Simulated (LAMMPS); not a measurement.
MD of ZrO2 (fluorite) at zero pressure, 324 atoms, as a crystal; each row is its own run.

Level of theory: classical MD, Buckingham potential of Lewis and Catlow, J. Phys. C 18, 1149 (1985), first set, used with rigid ions (no shells), PPPM sums, short-range terms cut at 10 Å, modified for these runs by an r^-4 repulsive force inside the short-range force's maximum, run in LAMMPS.

```
T (K)  volume (Å³/atom)
-----  ----------------
200              11.069
300              11.091
1350             11.331
1800             11.445
2250             11.561
3150             11.822
3600             11.940
```

Problem. Fit a straight line, y = a + b x, to these rows (x is the first column, y the second) and predict the run at x = 2700.

Solution. Least squares gives a = 11.002 and b = 0.0002564. At x = 2700 the fit predicts 11.694 Å³/atom. The run itself gave 11.690 ± 0.003 Å³/atom, so the fit is 0.034 % high.

Caution: the potential ionic pair potential lewis1985a is fitted to static crystal properties with a polarisable anion, which is rigid here.

Caution: in nature this polymorph isn't the stable one over the whole range of temperature at this pressure, and short runs keep a crystal in its starting form.

Caution (rows 1350; 1800; 2250; 2700; 3150; 3600): a run this short can hold a crystal over, or a liquid under, the potential's own melting point, which these runs don't give.
